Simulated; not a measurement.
Consider the following.

```xyz
3
Lattice="0.0000 3.1689 3.2165 3.1689 0.0000 3.2165 3.1689 3.1689 0.0000" Properties=species:S:1:pos:R:3 pbc="T T T"
Si     0.0000     0.0000     0.0000
Mg     1.5845     1.5845     1.6082
Mg     4.7534     4.7534     4.8247
```

No spin polarisation.

The values are results of Kohn–Sham DFT with the r2SCAN functional, run with PAW and 500 eV plane waves, no SOC, not measurements. Settings: 9×9×9 k-points, 0.05 eV Fermi–Dirac smearing.

Question: Predict the electron mass, smallest direct gap and band gap.

Answer: Electron mass: 0.55 mₑ along k, 0.20 mₑ across (at X)
Smallest direct gap: 2.36 eV
Band gap: 0.42 eV

The cells carry an imposed strain or load. Effective masses come from finite differences of ±0.01 Å⁻¹. Along k means along the line from Γ to the band edge. Whether these cells are dynamically stable was not tested. The cell was made from Mg2Si (space group Fm-3m, No. 225) by this change: uniaxial strain ε_zz = +1.50 %.
